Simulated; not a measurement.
Consider a 32-atom cell of (Ga,In)(As,Sb) started in the zinc blende structure, site fractions Ga 0.500, In 0.500, As 0.375, Sb 0.625, short-range order -0.08 among the nearest mixed sites of the first mixed sublattice (0 is random, a negative value favours unlike neighbours), space group P1 at the end. Its start:

```yaml
crystal:
  lattice:
    - [-6.24844, 6.25503, 6.25594]
    - [6.24639, -6.24752, 6.24639]
    - [6.25802, 6.25710, -6.24843]
  atoms:
    - { symbol: Ga, position: [0.01508, 0.26579, 0.77310] }
    - { symbol: In, position: [0.00144, 0.49980, 0.47541] }
    - { symbol: Ga, position: [0.00565, 0.73603, 0.23383] }
    - { symbol: In, position: [0.27075, 0.01997, 0.76740] }
    - { symbol: Ga, position: [0.02036, 0.00922, 0.02059] }
    - { symbol: Ga, position: [0.24643, 0.24553, 0.47812] }
    - { symbol: Ga, position: [0.23860, 0.48545, 0.23771] }
    - { symbol: In, position: [0.50109, 0.75202, 0.73583] }
    - { symbol: Ga, position: [0.23427, 0.73623, 0.00592] }
    - { symbol: In, position: [0.49820, 0.98467, 0.49749] }
    - { symbol: Ga, position: [0.47666, 0.24601, 0.23180] }
    - { symbol: In, position: [0.77292, 0.52272, 0.77211] }
    - { symbol: In, position: [0.47537, 0.48004, 0.00136] }
    - { symbol: In, position: [0.73602, 0.75284, 0.50144] }
    - { symbol: In, position: [0.74965, 0.00190, 0.25080] }
    - { symbol: Ga, position: [0.76008, 0.26776, 0.01607] }
    - { symbol: As, position: [0.24225, 0.50626, 0.01340] }
    - { symbol: Sb, position: [0.24703, 0.74813, 0.76690] }
    - { symbol: Sb, position: [0.23480, 0.99370, 0.48365] }
    - { symbol: As, position: [0.52051, 0.25666, 0.01882] }
    - { symbol: As, position: [0.24962, 0.25803, 0.24632] }
    - { symbol: Sb, position: [0.48752, 0.48464, 0.74039] }
    - { symbol: As, position: [0.46962, 0.72071, 0.46980] }
    - { symbol: Sb, position: [0.76833, 0.01646, 0.00020] }
    - { symbol: Sb, position: [0.47916, 0.99765, 0.23364] }
    - { symbol: Sb, position: [0.75803, 0.25116, 0.76374] }
    - { symbol: Sb, position: [0.73140, 0.48054, 0.48220] }
    - { symbol: As, position: [0.01750, 0.77029, 0.01735] }
    - { symbol: Sb, position: [0.76147, 0.73996, 0.24251] }
    - { symbol: Sb, position: [0.00538, 0.01212, 0.77028] }
    - { symbol: Sb, position: [0.01610, 0.25643, 0.51940] }
    - { symbol: As, position: [0.00871, 0.50126, 0.23241] }
```

The mixing enthalpy is taken against the end members in the zinc blende type, relaxed in the same cell and mesh, weighted by the products of the site fractions.

Calculation: PBE (plane waves to 420 eV, PAW). Spin–orbit coupling is left out; with elements this heavy it can move edges by tenths of an eV. Its k-point mesh 3×3×3, Fermi–Dirac width 0.01 eV.

```tsv
end member	weight	volume per atom (Å³)	PBE gap (eV)
GaAs	0.188	23.70	0.16
GaSb	0.312	30.08	0.00
InAs	0.188	29.65	0.00
InSb	0.312	36.43	0.00
```

Problem. Predict the alloy's volume, bond lengths, mixing enthalpy and gap.

Solution. volume per atom: 30.53 Å³
In–Sb bonds (within 1.22 times the sum of covalent radii): 2.832 Å on average, from 2.803 to 2.883 (24)
Ga–Sb bonds (within 1.22 times the sum of covalent radii): 2.698 Å on average, from 2.675 to 2.766 (16)
As–Ga bonds (within 1.22 times the sum of covalent radii): 2.560 Å on average, from 2.510 to 2.612 (16)
As–In bonds (within 1.22 times the sum of covalent radii): 2.693 Å on average, from 2.679 to 2.715 (8)
mixing enthalpy per site of the first mixed sublattice: 74 meV
departure of the mean lattice parameter from Vegard's line: under 0.15 %, inside the noise of the relaxations
PBE gap over the mesh and listed points off it: closed or nearly so
